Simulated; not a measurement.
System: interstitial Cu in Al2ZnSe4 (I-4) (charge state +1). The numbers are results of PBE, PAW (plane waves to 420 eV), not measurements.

Settings: 56 host sites, the relaxed PBE lattice, the Γ point alone, smearing 0.01 eV, spin-restricted, no image-charge correction. Static, classical nuclei. The charge state is imposed; whether it is stable for some Fermi level was not computed. Sites that were not tried may lie lower.

One image of a converged migration path:

```yaml
crystal:
  lattice:
    - [11.25226, 0.00000, 0.00000]
    - [0.00000, 11.25226, 0.00000]
    - [0.00000, 0.00000, 10.98356]
  atoms:
    - { symbol: Al, position: [0.25436, 0.99925, 0.24581] }
    - { symbol: Al, position: [0.25398, 0.50643, 0.25767] }
    - { symbol: Al, position: [0.74291, 0.99553, 0.25781] }
    - { symbol: Al, position: [0.75045, 0.50142, 0.24934] }
    - { symbol: Al, position: [0.25915, 0.25045, 0.99641] }
    - { symbol: Al, position: [0.25080, 0.75037, 0.99835] }
    - { symbol: Al, position: [0.74270, 0.25664, 0.99315] }
    - { symbol: Al, position: [0.74874, 0.75137, 0.99970] }
    - { symbol: Zn, position: [0.00110, 0.98864, 0.99947] }
    - { symbol: Zn, position: [0.99317, 0.51083, 0.99113] }
    - { symbol: Zn, position: [0.50127, 0.00075, 0.99736] }
    - { symbol: Zn, position: [0.50019, 0.50268, 0.99946] }
    - { symbol: Se, position: [0.38025, 0.13269, 0.13175] }
    - { symbol: Se, position: [0.37536, 0.63271, 0.13135] }
    - { symbol: Se, position: [0.85864, 0.11966, 0.11848] }
    - { symbol: Se, position: [0.87513, 0.63420, 0.13182] }
    - { symbol: Se, position: [0.38293, 0.37606, 0.36840] }
    - { symbol: Se, position: [0.38159, 0.87572, 0.36845] }
    - { symbol: Se, position: [0.88255, 0.37520, 0.36612] }
    - { symbol: Se, position: [0.88085, 0.87412, 0.36795] }
    - { symbol: Se, position: [0.13603, 0.38523, 0.11582] }
    - { symbol: Se, position: [0.12645, 0.86572, 0.13405] }
    - { symbol: Se, position: [0.62335, 0.37113, 0.13178] }
    - { symbol: Se, position: [0.62226, 0.86912, 0.13113] }
    - { symbol: Se, position: [0.12064, 0.12666, 0.36063] }
    - { symbol: Se, position: [0.11808, 0.62757, 0.37102] }
    - { symbol: Se, position: [0.61741, 0.12721, 0.37116] }
    - { symbol: Se, position: [0.61954, 0.62669, 0.36734] }
    - { symbol: Al, position: [0.00042, 0.25041, 0.75066] }
    - { symbol: Al, position: [0.00013, 0.75367, 0.74576] }
    - { symbol: Al, position: [0.49942, 0.25174, 0.74523] }
    - { symbol: Al, position: [0.49970, 0.75157, 0.74994] }
    - { symbol: Al, position: [0.99756, 0.00205, 0.49694] }
    - { symbol: Al, position: [0.99945, 0.50040, 0.50069] }
    - { symbol: Al, position: [0.49801, 0.00109, 0.50166] }
    - { symbol: Al, position: [0.50144, 0.50273, 0.50043] }
    - { symbol: Zn, position: [0.25060, 0.25481, 0.49895] }
    - { symbol: Zn, position: [0.25039, 0.75305, 0.50153] }
    - { symbol: Zn, position: [0.75115, 0.25230, 0.49970] }
    - { symbol: Zn, position: [0.74849, 0.75018, 0.50135] }
    - { symbol: Se, position: [0.12509, 0.38113, 0.63183] }
    - { symbol: Se, position: [0.12537, 0.88714, 0.62903] }
    - { symbol: Se, position: [0.62664, 0.38296, 0.63027] }
    - { symbol: Se, position: [0.62476, 0.88266, 0.63192] }
    - { symbol: Se, position: [0.12806, 0.12713, 0.87618] }
    - { symbol: Se, position: [0.13130, 0.62863, 0.86364] }
    - { symbol: Se, position: [0.62959, 0.12629, 0.86352] }
    - { symbol: Se, position: [0.63084, 0.62631, 0.86805] }
    - { symbol: Se, position: [0.37065, 0.12060, 0.63043] }
    - { symbol: Se, position: [0.37489, 0.62075, 0.63123] }
    - { symbol: Se, position: [0.87580, 0.12060, 0.63042] }
    - { symbol: Se, position: [0.87467, 0.62013, 0.63132] }
    - { symbol: Se, position: [0.37140, 0.37814, 0.86438] }
    - { symbol: Se, position: [0.36845, 0.87698, 0.86770] }
    - { symbol: Se, position: [0.86810, 0.37742, 0.86595] }
    - { symbol: Se, position: [0.86750, 0.87568, 0.86573] }
    - { symbol: Cu, position: [0.04453, 0.20285, 0.15912] }
```
Cell charge +1.

### Question
Which atoms (counted from 1) feel the largest forces?

### Answer

| atom | element | Fx | Fy | Fz (eV/Å) |
|---|---|---|---|---|
| 57 | Cu | -0.10 | 0.13 | 0.64 |
| 45 | Se | 0.03 | -0.03 | -0.10 |
| 9 | Zn | 0.06 | 0.05 | -0.05 |
| 5 | Al | -0.04 | -0.05 | -0.03 |
| 15 | Se | 0.03 | -0.03 | -0.06 |
